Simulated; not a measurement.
The parent structure is TaC in the rock salt structure (space group Fm-3m, No. 225; a = 4.4760 Å; relaxed with 0.1 eV smearing).

Structures relaxed with PBE (PAW; 420 eV plane waves; without spin-orbit coupling), earlier PAW set.

Base:

Simulated powder pattern, Cu Kα1, λ = 1.54056 Å (kinematic, ideal powder, no thermal factors, no anomalous dispersion; the 14 strongest lines at most, above 2 %, up to 2θ = 90°):

```tsv
2θ (°)	I/Imax (%)	hkl
34.68	100	(111)
40.26	63	(200)
58.25	43	(220)
69.61	43	(311)
73.19	15	(222)
87.00	7.3	(400)
```

Modification: the cell is scaled by 1.0174 in all directions, atoms relaxed at fixed cell.

**Question.** How do the reflections move or split?

**Answer.** 
Simulated powder pattern, Cu Kα1, λ = 1.54056 Å (kinematic, ideal powder, no thermal factors, no anomalous dispersion; the 14 strongest lines at most, above 2 %, up to 2θ = 90°):

```
2θ (°)  I/Imax (%)    hkl
------  ----------  -----
34.07          100  (111)
39.55           64  (200)
57.17           44  (220)
68.25           44  (311)
71.74           15  (222)
85.16          7.3  (400)
```

The indices refer to the base's conventional cell; one index is shown for lines that coincide.

The cells carry an imposed strain or load. No phonon test of stability was made. All final runs are without spin polarisation.
